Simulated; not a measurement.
A calculation on SrO₂ (I4/mmm, No. 139; cell taken from a computed entry) returned lattice constant a 3.544 Å, lattice parameter c 6.725 Å, equilibrium volume per atom 14.08 Å³/atom.

### Question
Which level of theory produced these numbers?
(A) LDA
(B) PBE-D4
(C) PBE
(D) r²SCAN+rVV10

### Answer
B, PBE-D4

The others give: PBE 3.564 Å, 6.814 Å, 14.42 Å³/atom; r²SCAN+rVV10 3.524 Å, 6.626 Å, 13.71 Å³/atom; LDA 3.475 Å, 6.462 Å, 13.01 Å³/atom.

Unless a cell is named, each level is at its own relaxed cell (LDA 13.01, PBE 14.42, PBE-D4 14.08, r²SCAN+rVV10 13.71 Å³/atom).

Caveats: the relaxation could not lower the start's symmetry, so the cell can be a saddle point above a distorted one (PBE, r²SCAN+rVV10, LDA, PBE-D4). The program's density-functional and Hartree–Fock values are scalar-relativistic unless marked +SOC, with PAW data made under PBE.
